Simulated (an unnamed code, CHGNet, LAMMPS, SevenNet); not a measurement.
## Cohesive energy of rock-salt FeO: levels of theory against measurement

Reference value: 4.85 eV/atom (measured, temperature not stated, not stated; as tabulated in Wagner (2007), arXiv:0706.3380).

```json
[
 {"level (code)": "ReaxFF Fe_O_C_H (LAMMPS)", "value (eV/atom)": "4.87", "cell (Å³/atom)": "8.15", "difference (eV/atom)": "+0.02"},
 {"level (code)": "CHGNet-r²SCAN (CHGNet)", "value (eV/atom)": "4.28", "cell (Å³/atom)": "9.73", "difference (eV/atom)": "-0.57"},
 {"level (code)": "SevenNet-0 (SevenNet)", "value (eV/atom)": "4.01", "cell (Å³/atom)": "10.52", "difference (eV/atom)": "-0.84"},
 {"level (code)": "SevenNet-l3i5 (SevenNet)", "value (eV/atom)": "3.94", "cell (Å³/atom)": "10.23", "difference (eV/atom)": "-0.91"},
 {"level (code)": "r²SCAN (unnamed code)", "value (eV/atom)": "4.95", "cell (Å³/atom)": "9.82", "difference (eV/atom)": "+0.10"}
]
```

The reference has no zero-point or thermal correction, while the calculations are for a static lattice, so the differences are not the levels' errors alone. Spin-polarised runs: r²SCAN (opposed moments). CHGNet-r²SCAN, SevenNet-0, SevenNet-l3i5: free atoms can lie outside what these potentials were trained on. Each level is taken at its own relaxed cell. The unnamed code's density-functional and Hartree–Fock values are scalar-relativistic unless marked +SOC, with PAW data made under PBE.

Empirical potentials (ReaxFF Fe_O_C_H) are fitted to chosen data, which need not cover the solid at hand: agreement can be built in, and what lay outside the fit can be far off. Machine-learned potentials (CHGNet-r²SCAN, SevenNet-0, SevenNet-l3i5) are trained on DFT data, which may include these solids.

Differences are worked out from the printed values.

The unnamed code is an electronic-structure program.
